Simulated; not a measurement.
A periodic model of amorphous Si$_{33}$N$_{40}$:

```yaml
crystal:
  lattice:
    - [9.40588, -0.14723, -0.12249]
    - [-0.14723, 9.57636, 0.06443]
    - [-0.12249, 0.06443, 9.33854]
  atoms:
    - { symbol: Si, position: [0.32188, 0.05805, 0.73948] }
    - { symbol: Si, position: [0.25682, 0.72361, 0.17201] }
    - { symbol: Si, position: [0.17082, 0.52362, 0.42128] }
    - { symbol: Si, position: [0.42931, 0.87373, 0.97040] }
    - { symbol: Si, position: [0.77435, 0.96568, 0.96553] }
    - { symbol: Si, position: [0.18713, 0.23487, 0.25256] }
    - { symbol: Si, position: [0.66961, 0.31803, 0.58019] }
    - { symbol: Si, position: [0.27793, 0.45319, 0.02914] }
    - { symbol: Si, position: [0.72632, 0.81673, 0.27150] }
    - { symbol: Si, position: [0.97996, 0.58062, 0.68255] }
    - { symbol: Si, position: [0.49055, 0.94774, 0.20448] }
    - { symbol: Si, position: [0.43053, 0.18405, 0.03470] }
    - { symbol: Si, position: [0.07453, 0.86160, 0.85691] }
    - { symbol: Si, position: [0.74465, 0.43872, 0.04758] }
    - { symbol: Si, position: [0.20640, 0.98444, 0.32556] }
    - { symbol: Si, position: [0.02209, 0.73589, 0.39787] }
    - { symbol: Si, position: [0.48442, 0.56513, 0.56209] }
    - { symbol: Si, position: [0.71180, 0.19348, 0.88751] }
    - { symbol: Si, position: [0.76582, 0.57640, 0.47027] }
    - { symbol: Si, position: [0.69681, 0.76353, 0.70446] }
    - { symbol: Si, position: [0.98277, 0.32142, 0.51226] }
    - { symbol: Si, position: [0.69630, 0.68012, 0.00371] }
    - { symbol: Si, position: [0.40400, 0.17272, 0.51046] }
    - { symbol: Si, position: [0.82823, 0.05731, 0.63451] }
    - { symbol: Si, position: [0.51585, 0.42561, 0.83967] }
    - { symbol: Si, position: [0.02426, 0.30615, 0.93815] }
    - { symbol: Si, position: [0.99958, 0.95533, 0.10513] }
    - { symbol: Si, position: [0.54286, 0.55205, 0.22735] }
    - { symbol: Si, position: [0.04331, 0.98549, 0.59180] }
    - { symbol: Si, position: [0.54480, 0.89469, 0.53574] }
    - { symbol: Si, position: [0.65742, 0.22698, 0.28174] }
    - { symbol: Si, position: [0.24758, 0.39331, 0.69253] }
    - { symbol: Si, position: [0.01650, 0.62728, 0.99831] }
    - { symbol: N, position: [0.32403, 0.87328, 0.25285] }
    - { symbol: N, position: [0.54967, 0.26639, 0.91933] }
    - { symbol: N, position: [0.33480, 0.45332, 0.85096] }
    - { symbol: N, position: [0.09706, 0.47100, 0.01600] }
    - { symbol: N, position: [0.82203, 0.91967, 0.14766] }
    - { symbol: N, position: [0.71152, 0.92149, 0.61398] }
    - { symbol: N, position: [0.03489, 0.68747, 0.82144] }
    - { symbol: N, position: [0.58303, 0.56926, 0.41047] }
    - { symbol: N, position: [0.59424, 0.90424, 0.35661] }
    - { symbol: N, position: [0.83782, 0.31123, 0.96696] }
    - { symbol: N, position: [0.62245, 0.53275, 0.93634] }
    - { symbol: N, position: [0.10100, 0.07329, 0.19643] }
    - { symbol: N, position: [0.29902, 0.29043, 0.10894] }
    - { symbol: N, position: [0.95594, 0.97835, 0.92499] }
    - { symbol: N, position: [0.63724, 0.40209, 0.19143] }
    - { symbol: N, position: [0.05157, 0.61226, 0.52353] }
    - { symbol: N, position: [0.85135, 0.59611, 0.05392] }
    - { symbol: N, position: [0.05516, 0.40290, 0.68543] }
    - { symbol: N, position: [0.28499, 0.13814, 0.37492] }
    - { symbol: N, position: [0.56545, 0.43552, 0.66646] }
    - { symbol: N, position: [0.10294, 0.35805, 0.36778] }
    - { symbol: N, position: [0.52461, 0.73168, 0.63007] }
    - { symbol: N, position: [0.81664, 0.40059, 0.49329] }
    - { symbol: N, position: [0.37518, 0.04359, 0.91971] }
    - { symbol: N, position: [0.09087, 0.89811, 0.43822] }
    - { symbol: N, position: [0.16811, 0.95539, 0.72925] }
    - { symbol: N, position: [0.36325, 0.57415, 0.14792] }
    - { symbol: N, position: [0.62114, 0.70742, 0.16347] }
    - { symbol: N, position: [0.73658, 0.19543, 0.70438] }
    - { symbol: N, position: [0.42621, 0.01059, 0.59508] }
    - { symbol: N, position: [0.80298, 0.63044, 0.65125] }
    - { symbol: N, position: [0.10748, 0.79590, 0.05279] }
    - { symbol: N, position: [0.84187, 0.71482, 0.36779] }
    - { symbol: N, position: [0.30687, 0.22620, 0.66133] }
    - { symbol: N, position: [0.96499, 0.14415, 0.53774] }
    - { symbol: N, position: [0.31122, 0.50064, 0.54361] }
    - { symbol: N, position: [0.55893, 0.24617, 0.45063] }
    - { symbol: N, position: [0.69770, 0.81644, 0.88502] }
    - { symbol: N, position: [0.14106, 0.65115, 0.29030] }
    - { symbol: N, position: [0.52276, 0.12230, 0.17873] }
```

Methods: PBE, scalar-relativistic without spin-orbit coupling; r2SCAN, scalar-relativistic without spin-orbit coupling; HSE06, scalar-relativistic without spin-orbit coupling. Neutral PBE cell, which sets geometry, pressure and energy: sampling: a 2×2×2 Γ-centred mesh; Fermi-Dirac width 0.02 eV; no spin polarisation. The usual formal charges leave 12 electrons over, so the level spacing at the Fermi energy parts defect or band states and needn't be the band gap. Exact exchange is cut at the faces of this 9 Å cell, which leaves hybrid gaps a finite-size error.

Preparation: random packing, a CHGNet melt and quench, and a DFT relaxation. N atoms were pushed apart during the dynamics, to hinder bonds among them. The hot cell started wider than the set density and was brought back towards it in steps. It is the lowest in DFT energy of 2 quenches. It is a model cell: composition and starting density were chosen by hand, and all elements were melted together. No dispersion term was used. The simulated quench is rapid and tends to freeze in more defects than a deposited or slowly cooled glass has. Values belong to this one cell and scatter from quench to quench. The volume was held where the preparation left it and the shape relaxed. Cycles of charging lowered its energy after that relaxation.

**Question.** Give the pressure, the energy against reference phases and the spacing of the highest filled and lowest empty levels.

**Answer.** 
```json
{
 "Pressure on a 2×2×2 Γ-centred mesh": "3.69 GPa",
 "Largest force and stress component on that mesh (the relaxation ran on the zone centre alone)": "0.13 eV/Å and 4.4 GPa",
 "Energy relative to beta Si3N4 + silicon (lowest mix at this level among the phases computed, not always the ambient ones)": "0.336 eV/atom",
 "Level spacing at the Fermi energy on a 2×2×2 Γ-centred mesh (PBE)": "0.55 eV",
 "Level spacing at the Fermi energy at the zone centre (PBE)": "0.75 eV",
 "Level spacing at the Fermi energy at the zone centre (r2SCAN)": "0.88 eV",
 "Level spacing at the Fermi energy at the zone centre (HSE06)": "1.50 eV",
 "Distance between the nearest levels spread over more than a fifth of the atoms or a third of the atoms of their main element (six at least) (PBE, zone centre)": "3.13 eV"
}
```

**Question.** At PBE and the zone centre, how localised are the states just below and above the Fermi level (participation number: the atoms over which a state spreads)?

**Answer.** The highest filled state is spread over 3.6 atoms' worth, largest on Si31, with weights by element (charge in smoothed Voronoi cells) Si 0.62, N 0.38. The lowest empty state is spread over 5.7 atoms' worth, largest on Si4, with weights by element (charge in smoothed Voronoi cells) Si 0.61, N 0.39.

At PBE the levels at both edges of the gap are localised (band-tail or defect states), and the nearest spread-out levels lie 3.1 eV apart at the zone centre.

Neighbours within Si-Si 2.60 Å, Si-N 2.08 Å, N-N 1.70 Å count as bonded. Two cations that share two anions don't count as bonded, nor two that share one unless they lie closer than Si-Si 2.38 Å.

Added carriers, by PBE, scalar-relativistic without spin-orbit coupling on the zone centre alone. Charged cells keep the cell fixed and stand in a uniform background, with no image correction, at a width of 0.01 eV; where the count is odd the moment is locked at 1 μB, unless the neutral cell bore moments. Each starts from the undistorted neutral geometry alone. PBE's self-interaction favours spread-out carriers, so it can miss traps that a hybrid finds.

**Question.** What happens at PBE when the cell takes an extra electron and the atoms relax?

**Answer.** Relaxation lowers the charged cell by 0.67 eV. The largest moves are N71 0.21 Å, Si2 0.17 Å, N34 0.16 Å, Si4 0.15 Å. The level left with an unpaired electron spreads over 4.3 atoms' worth, most on Si31 (weight 0.46), and is localised. In the neutral cell the highest filled state was largest on Si31 and the lowest empty one on Si4, so relaxation seems to have changed the order of the levels, and this level alone doesn't show where the added charge went. Bonds formed: Si2-Si4. Made neutral again at that geometry, the cell lies +0.49 eV from the neutral start (a closed shell was imposed there, with levels 0.11 eV apart, so this is an upper bound).

**Question.** What happens at PBE when the cell takes a hole and the atoms relax?

**Answer.** Relaxation lowers the charged cell by 0.71 eV. The largest moves are Si31 0.30 Å, N43 0.05 Å, N56 0.05 Å, Si28 0.04 Å. The level left with an unpaired electron spreads over 7.1 atoms' worth, most on Si4 (weight 0.34), and is partly localised. The neutral cell's lowest empty state was largest on that atom and its highest filled one on Si31, which moves most, so here too the levels seem to have changed order, and this level alone doesn't show where the charge was taken from. No bond crosses its cut-off with a change of over 0.15 Å. Made neutral again at that geometry, the cell lies +0.50 eV from the neutral start (a closed shell was imposed there, with levels 0.19 eV apart, so this is an upper bound).

Ahead of the cycles of charging, a PBE run started with 1 μB on atoms that lack a bond or may hold spare charge lost its moments; other starts weren't tried.
